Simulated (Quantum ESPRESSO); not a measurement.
**A self-consistent single point of SrCd (Pm-3m, 2 atoms in the cell) with Quantum ESPRESSO**

Computed with LDA (PZ), GBRV 1.5 ultrasoft (LDA) pseudopotentials (plane waves; Quantum ESPRESSO).

The input file:

```fortran
&CONTROL
   calculation = 'scf'
   prefix = 'scf'
   outdir = './tmp'
   pseudo_dir = './'
   tprnfor = .true.
   tstress = .true.
/
&SYSTEM
   ibrav = 1
   celldm(1) = 7.626235440
   nat = 2
   ntyp = 2
   ecutwfc = 40
   ecutrho = 200
   occupations = 'smearing'
   smearing = 'fermi-dirac'
   degauss = 0.0073499
/
&ELECTRONS
   conv_thr = 1.0e-11
/
ATOMIC_SPECIES
Sr    87.6200  sr_lda_v1.uspp.F.UPF
Cd   112.4140  cd_lda_v1.uspp.F.UPF
ATOMIC_POSITIONS {crystal}
Sr    0.500000000    0.500000000    0.500000000
Cd    0.000000000    0.000000000    0.000000000
K_POINTS {automatic}
11 11 11  0 0 0
```

Output, abridged:

```
     G-vector sticks info
     --------------------
     sticks:   dense  smooth     PW     G-vecs:    dense   smooth      PW
     Sum         933     749    221                21247    15203    2517

     bravais-lattice index     =            1
     lattice parameter (alat)  =       7.6262  a.u.
     unit-cell volume          =     443.5378 (a.u.)^3
     number of atoms/cell      =            2
     number of atomic types    =            2
     number of electrons       =        22.00
     number of Kohn-Sham states=           15
     kinetic-energy cutoff     =      40.0000  Ry
     charge density cutoff     =     200.0000  Ry
     scf convergence threshold =      1.0E-11
     mixing beta               =       0.7000
     number of iterations used =            8  plain     mixing
     Exchange-correlation= SLA  PZ   NOGX NOGC
                           (   1   1   0   0   0   0   0)

     crystal axes: (cart. coord. in units of alat)
               a(1) = (   1.000000   0.000000   0.000000 )
               a(2) = (   0.000000   1.000000   0.000000 )
               a(3) = (   0.000000   0.000000   1.000000 )

     reciprocal axes: (cart. coord. in units 2 pi/alat)
               b(1) = (  1.000000  0.000000  0.000000 )
               b(2) = (  0.000000  1.000000  0.000000 )
               b(3) = (  0.000000  0.000000  1.000000 )

     ./sr_lda_v1.uspp.F.UPF
     Pseudo is Ultrasoft + core correction, Zval = 10.0
     Using radial grid of  883 points,  6 beta functions with:
     Q(r) pseudized with  6 coefficients,  rinner =    1.400   1.400   1.400
                                                       1.400   1.400

     ./cd_lda_v1.uspp.F.UPF
     Pseudo is Ultrasoft + core correction, Zval = 12.0
     Using radial grid of  889 points,  6 beta functions with:
     Q(r) pseudized with  6 coefficients,  rinner =    1.000   1.000   1.000
                                                       1.000   1.000

     atomic species   valence    mass     pseudopotential
     Sr               10.00    87.62000     Sr( 1.00)
     Cd               12.00   112.41400     Cd( 1.00)

     48 Sym. Ops., with inversion, found

   Cartesian axes

     site n.     atom                  positions (alat units)
         1        Sr     tau(   1) = (   0.5000000   0.5000000   0.5000000  )
         2        Cd     tau(   2) = (   0.0000000   0.0000000   0.0000000  )

     number of k points=    56  Fermi-Dirac smearing, width (Ry)=  0.0073
                       cart. coord. in units 2pi/alat
        k(    1) = (   0.0000000   0.0000000   0.0000000), wk =   0.0015026
        k(    2) = (   0.0000000   0.0000000   0.0909091), wk =   0.0090158
        k(    3) = (   0.0000000   0.0000000   0.1818182), wk =   0.0090158
   [... 53 lines left out ...]

     Dense  grid:    21247 G-vectors     FFT dimensions: (  36,  36,  36)

     Smooth grid:    15203 G-vectors     FFT dimensions: (  32,  32,  32)

     Initial potential from superposition of free atoms

     starting charge      21.4729, renormalised to      22.0000

     negative rho (up, down):  8.187E-02 0.000E+00

     Self-consistent Calculation

     iteration #  1     ecut=    40.00 Ry     beta= 0.70
     Davidson diagonalization with overlap
     ethr =  1.00E-02,  avg # of iterations =  2.3

     Threshold (ethr) on eigenvalues was too large:
     Diagonalizing with lowered threshold

     Davidson diagonalization with overlap
     ethr =  4.96E-04,  avg # of iterations =  1.2

     negative rho (up, down):  7.978E-02 0.000E+00

     total energy              =    -184.75066875 Ry
     estimated scf accuracy    <       0.10739126 Ry

     iteration #  2     ecut=    40.00 Ry     beta= 0.70
     Davidson diagonalization with overlap
     ethr =  4.88E-04,  avg # of iterations =  2.1

     negative rho (up, down):  8.175E-02 0.000E+00

     total energy              =    -184.77590198 Ry
     estimated scf accuracy    <       0.00696030 Ry

     iteration #  3     ecut=    40.00 Ry     beta= 0.70
     Davidson diagonalization with overlap
     ethr =  3.16E-05,  avg # of iterations =  3.4

     negative rho (up, down):  8.203E-02 0.000E+00

     total energy              =    -184.77744607 Ry
     estimated scf accuracy    <       0.00092500 Ry

   [... 4 blocks of this kind left out ...]

     iteration #  8     ecut=    40.00 Ry     beta= 0.70
     Davidson diagonalization with overlap
     ethr =  2.33E-11,  avg # of iterations =  5.6

     negative rho (up, down):  8.211E-02 0.000E+00

     total energy              =    -184.77773692 Ry
     estimated scf accuracy    <          3.1E-10 Ry

     iteration #  9     ecut=    40.00 Ry     beta= 0.70
     Davidson diagonalization with overlap
     ethr =  1.39E-12,  avg # of iterations =  4.1

     negative rho (up, down):  8.211E-02 0.000E+00

     End of self-consistent calculation

          k = 0.0000 0.0000 0.0000 (  1863 PWs)   bands (ev):

   -28.0040  -9.9695  -9.9695  -9.9695  -0.8261  -0.8261  -0.6852  -0.6852
    -0.6852   1.9250   9.0569   9.0569  11.5743  11.5744  11.5744

          k = 0.0000 0.0000 0.0909 (  1895 PWs)   bands (ev):

   -28.0032  -9.9872  -9.9682  -9.9682  -0.8242  -0.8132  -0.6878  -0.6878
    -0.6844   2.0195   8.9028   9.0816  11.2941  11.2941  11.3276

   [... 54 blocks of this kind left out ...]

     the Fermi energy is     7.6859 ev

!    total energy              =    -184.77773692 Ry
     estimated scf accuracy    <          9.9E-12 Ry
     smearing contrib. (-TS)   =      -0.00369282 Ry
     internal energy E=F+TS    =    -184.77404410 Ry

     The total energy is F=E-TS. E is the sum of the following terms:
     one-electron contribution =     -49.30497975 Ry
     hartree contribution      =      37.60753432 Ry
     xc contribution           =     -57.06061345 Ry
     ewald contribution        =    -116.01598523 Ry

     convergence has been achieved in   9 iterations

     negative rho (up, down):  8.211E-02 0.000E+00

     Forces acting on atoms (cartesian axes, Ry/au):

     atom    1 type  1   force =     0.00000000    0.00000000    0.00000000
     atom    2 type  2   force =     0.00000000    0.00000000    0.00000000

     Total force =     0.000000     Total SCF correction =     0.000000

     negative rho (up, down):  8.211E-02 0.000E+00
          total   stress  (Ry/bohr**3)                   (kbar)     P=      -27.72
  -0.00018847   0.00000000   0.00000000          -27.72        0.00        0.00
   0.00000000  -0.00018847   0.00000000            0.00      -27.72        0.00
   0.00000000   0.00000000  -0.00018847            0.00        0.00      -27.72

   JOB DONE.
```

The run converged in 9 iterations.

The starting cell comes from a database of computed structures (which also holds hypothetical and non-ambient phases and stackings), without a prior relaxation at this level.
